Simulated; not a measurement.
A self-consistent single point of ZrSiO4 (I4_1/amd, 12 atoms in the cell) with the unnamed code.

Computed with HSE06, PAW files made with PBE (plane waves; the unnamed code).

```xyz
12
Lattice="-3.2973 3.2973 2.9863 3.2973 -3.2973 2.9863 3.2973 3.2973 -2.9863" Properties=species:S:1:pos:R:3 pbc="T T T"
Zr     0.0000     0.0000     0.0000
Zr     0.0000     3.2973     1.4931
Si     0.0000     0.0000     2.9863
Si     3.2973     0.0000     1.4931
O      3.2973     2.0838    -1.0709
O      4.5109     0.0000     0.4223
O      0.0000     1.2136     1.9154
O      2.0838     0.0000     0.4223
O      3.2973     1.2136     2.5640
O      1.2136     0.0000     4.0572
O      3.2973    -1.2136     2.5640
O      2.0838     3.2973     1.0709
```

Reference input (self-consistent single point, DFT, HSE06, plane waves, PAW files made with PBE): basis.ecutwfc = 420 eV; kpoints.mp_grid.grid = 3 3 3; kpoints.mp_grid.shift = 0.5 0.5 0.5; hamiltonian.xc = hse06; hamiltonian.pseudopotentials = {kind: paw} (the program's default PAW files); scf.occupations.method = gaussian; scf.occupations.width = 0.05 eV. This run's input differs from it in these lines:

Unnamed-code input:
```diff
@@ -19,3 +19,3 @@
 basis:
-  ecutwfc: 420.0
+  ecutwfc: 250.0
 kpoints:
```

Output (repeated stretches shortened):

```
   [... inner SCF lines left out ...]
SCF 1 stopped early in 5 iterations: F = -14184.483484 eV  dr2 = 1.36e-4
Functional: x = pbe(κ = 0.804, μ = 0.2195149727645171) + 0.25 (exact − pbe) at short range (hse, ω = 0.20786987370883472 Å⁻¹), c = pbe(β = 0.06672455060314922); HSE06 as pw.x's `hse` composes it (authors' and Libxc's form: `xc: wpbeh`)
Exchange kernel: α = 0.2500, screened, ω = 0.2079 Å⁻¹, Wigner–Seitz truncation, v(0) = 1034.2675 eV·Å³, q-mesh 3×3×3, nearest image of the exchange supercell L = 16.61 Å, pair-density grid 20×20×20, without the augmentation charges, whose exchange [...]
   [... lines left out ...]
hybrid outer 2: dexx = +2.694e-6 eV, tail = 3.89e-8 eV, Δε = 2.82e-3 eV (about 5.85e-5 eV left of the loop's levels), ΔF = 2.21e-2 eV/Å (tail 2.12e-3)
Exchange kernel: α = 0.2500, screened, ω = 0.2079 Å⁻¹, Wigner–Seitz truncation, v(0) = 1034.2675 eV·Å³, q-mesh 3×3×3, nearest image of the exchange supercell L = 16.61 Å, pair-density grid 20×20×20, without the augmentation charges, whose exchange [...]
SCF 4 converged in 2 iterations: F = -14190.460505 eV  dr2 = 3.28e-10
hybrid outer 3: dexx = +1.772e-9 eV, tail = 8.04e-10 eV, Δε = 9.79e-5 eV (about 1.38e-5 eV left of the loop's levels), ΔF = 2.29e-4 eV/Å (tail 3.11e-4)
hybrid SCF converged: 3 outer / 13 inner (+5 warm-up), last move |dexx| = 1.77e-9 eV, tail = 8.04e-10 eV
Stability not checked (fock_operator)
Free energy (F): -14190.460505 eV
Frozen-core exchange: fock
Internal energy: -14190.460505 eV  (E = F + TS)
E sigma→0 (E₀):  -14190.460505 eV
Fermi energy:    10.192146 eV
--- Forces (eV/Å), atoms counted from 1 ---
  atom   1  Zr     0.00000000    -0.00000000     0.00000000
  atom   2  Zr     0.00000000     0.00000000     0.00000000
  atom   3  Si     0.00000000    -0.00000000     0.00000000
  atom   4  Si     0.00000000    -0.00000000     0.00000000
   [... lines left out ...]
  atom  12  O     -0.36653734    -0.00000000     0.12783635
--- Stress (GPa, compression-positive) ---
        0.773271      -0.000000       0.000000
       -0.000000       0.773271       0.000000
        0.000000      -0.000000       0.908142
  P = ⅓ Tr σ = 0.8182 GPa (8.182 kbar)
  The stress holds the Pulay correction. Without it, at fixed plane waves, as pw.x and ABINIT print it: P = -65.8894 GPa
```

The run converged, with 18 iterations in all over 4 SCF loops. Against the reference run the free energy goes up by 927 meV/atom, the pressure goes from 1.34 to 0.82 GPa, the largest force goes from 0.107 to 0.388 eV/Å and the gap on the mesh goes from 6.625 to 6.562 eV.

The starting cell comes from a database of computed structures (which also holds hypothetical and non-ambient phases and stackings), without a prior relaxation at this level. Its lattice was rescaled by a random factor within 2.5 % of one. The unnamed code's pressure includes its estimate of the finite-basis (Pulay) stress. Without the estimate this run gives -65.89 GPa. The cutoff lies below the one recommended for these files. The shifted mesh does not hold Γ, so a gap read on it misses any band edge there.
